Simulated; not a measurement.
A bare wurtzite AlN nanowire along [0001], 48 atoms a period, stretched and compressed along its axis from its relaxed period of 5.072 Å, atoms relaxed at each length.

These are PBE (plane waves to 420 eV, PAW) values and carry that method's errors. Mesh 1×1×6. No spin polarisation, so a magnetic state wasn't tested. Isolated but for its images some 11 Å away. An idealised model, cut from the bulk lattice. It keeps the symmetry and period of its start, so it need not be a minimum against all distortions. Buckling under compression is shut out by symmetry and the short period. Energies are free energies at a Fermi–Dirac width of 0.02 eV, from the unstrained cell.

```
strain (%)  energy (meV a period)  axial force (nN)  PBE gap (eV)
----------  ---------------------  ----------------  ------------
-3.0                         +340             -6.77          2.85
-1.5                          +89             -3.63          2.81
0.0                             0             -0.04          2.75
+1.5                          +91             +3.89          2.68
+3.0                         +373             +8.02          2.60
+6.0                        +1536            +16.45          2.42
```

The slope of the force at zero strain is 250 nN.
